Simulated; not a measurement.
The parent structure is Bi2Te3 in the Bi2Te3 type structure (space group R-3m, No. 166; a = 4.3152 Å, c = 29.6191 Å (hexagonal axes)).

Computed with PBEsol-D3(BJ), PAW, 420 eV (without spin-orbit coupling).

For the base:

- Density = 8.35 g/cm³
- Valence-band top at Γ = 0.00, -0.99, -0.99 eV

It is then changed as follows: a hydrostatic pressure of 3 GPa.

What happens to the density?

The density grows by 0.46 g/cm³ to 8.81 g/cm³.

Estimate the effect on the valence-band top at Γ.

The valence-band top at Γ (three highest levels, from the VBM) changes from 0.00, -0.99, -0.99 eV to 0.00, -1.09, -1.09 eV.

Estimate the effect on the mean gap deformation potential ΔEg/Δln V.

The mean gap deformation potential ΔEg/Δln V is -0.1 eV.

Spin-orbit coupling, missing from these scalar runs, inverts the band edges of Bi2Te3 at Γ, so the levels and the gap deformation potential hold for the scalar model only, not for the real material. Load acts through the strain it causes; cell and atoms are relaxed under it. No phonon test of stability was made.
